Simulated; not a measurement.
Starting structure for the (110) surface of rutile SnO2 in its 1x1 cell (cut with top plane O, bottom plane O), outermost plane spacing 1.32 Å in the ideal cut.

```yaml
crystal:
  lattice:
    - [3.23842, 0.00000, 0.00000]
    - [0.00000, 6.82701, 0.00000]
    - [0.00000, 0.00000, 29.00000]
  atoms:
    - { symbol: O, position: [0.00000, 0.00000, 0.27791] }
    - { symbol: O, position: [0.50000, 0.69342, 0.32344] }
    - { symbol: O, position: [0.50000, 0.30658, 0.32344] }
    - { symbol: Sn, position: [0.00000, 0.50000, 0.32344] }
    - { symbol: Sn, position: [0.50000, 0.00000, 0.32344] }
    - { symbol: O, position: [0.00000, 0.00000, 0.36897] }
    - { symbol: O, position: [0.00000, 0.50000, 0.39561] }
    - { symbol: O, position: [0.50000, 0.19342, 0.44115] }
    - { symbol: O, position: [0.50000, 0.80658, 0.44115] }
    - { symbol: Sn, position: [0.00000, 0.00000, 0.44115] }
    - { symbol: Sn, position: [0.50000, 0.50000, 0.44115] }
    - { symbol: O, position: [0.00000, 0.50000, 0.48668] }
    - { symbol: O, position: [0.00000, 0.00000, 0.51332] }
    - { symbol: O, position: [0.50000, 0.69342, 0.55885] }
    - { symbol: O, position: [0.50000, 0.30658, 0.55885] }
    - { symbol: Sn, position: [0.00000, 0.50000, 0.55885] }
    - { symbol: Sn, position: [0.50000, 0.00000, 0.55885] }
    - { symbol: O, position: [0.00000, 0.00000, 0.60439] }
    - { symbol: O, position: [0.00000, 0.50000, 0.63103] }
    - { symbol: O, position: [0.50000, 0.19342, 0.67656] }
    - { symbol: O, position: [0.50000, 0.80658, 0.67656] }
    - { symbol: Sn, position: [0.00000, 0.00000, 0.67656] }
    - { symbol: Sn, position: [0.50000, 0.50000, 0.67656] }
    - { symbol: O, position: [0.00000, 0.50000, 0.72209] }
```

All values below come from PBE (plane waves to 420 eV, PAW).

Slab: 24 atoms, O16Sn8, 12.9 Å thick at the start; k 8x4x1, smearing 0.025 eV, dipole-corrected; all atoms relaxed; symmetry of the start imposed; no spin, no spin-orbit, no U.

Problem. Which atoms move most when this structure relaxes, how far, and what energy is gained?

Solution. the energy falls by 1.05 eV. Moves over a fifth of the largest (Å, atoms counted from 1):

```csv
atom,Δx,Δy,Δz
Sn5,0.00,0.00,-0.24
Sn23,0.00,0.00,0.24
O2,0.00,-0.06,-0.15
O3,0.00,0.06,-0.15
Sn4,0.00,0.00,0.16
O20,0.00,-0.06,0.15
O21,0.00,0.06,0.15
Sn22,0.00,0.00,-0.16
Sn10,0.00,0.00,-0.13
Sn11,0.00,0.00,0.13
Sn16,0.00,0.00,0.13
Sn17,0.00,0.00,-0.13
O1,0.00,0.00,-0.10
O24,0.00,0.00,0.10
O6,0.00,0.00,-0.09
O7,0.00,0.00,0.09
O12,0.00,0.00,0.09
O13,0.00,0.00,-0.09
O18,0.00,0.00,-0.09
O19,0.00,0.00,0.09
```

Path of the relaxation:

```tsv
step	E − E_final (eV)	largest force component (eV/Å)
1	1.054	2.328
2	0.129	1.047
3	0.010	0.262
4	0.001	0.078
5	0.001	0.076
6	0.000	0.005
7	0.000	0.005
```
